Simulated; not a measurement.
**Pressure series in Li2O2**

The parent structure is Li2O2 (space group P6_3/mmc, No. 194; a = 3.161 Å, c = 7.690 Å; with O–O pairs, as in a peroxide).

Cell and atoms are relaxed at each pressure.

All numbers come from Kohn–Sham DFT with the PBE functional, run with PAW and 420 eV plane waves, no SOC.

Notes on the quantities. band gap: an upper bound: an edge found on the path is not a true extremum; the base alone.

| variant | band gap | c/a ratio | lattice parameter a |
|---|---|---|---|
| base | 2.11 eV | 2.433 | 3.161 Å |
| pressure −1 GPa | 2.09 eV | 2.435 | 3.175 Å |
| pressure 0.7 GPa | 2.12 eV | 2.431 | 3.152 Å |
| pressure 1.5 GPa | 2.14 eV | 2.430 | 3.141 Å |
| pressure 3 GPa | 2.16 eV | 2.427 | 3.123 Å |
| pressure 5 GPa | 2.19 eV | 2.424 | 3.101 Å |
| pressure 7.5 GPa | 2.23 eV | 2.421 | 3.076 Å |
| pressure 10 GPa | 2.26 eV | 2.418 | 3.053 Å |

Load acts through the strain it causes; cell and atoms are relaxed under it. Whether these cells are dynamically stable was not tested. Competing high-pressure phases were not computed.
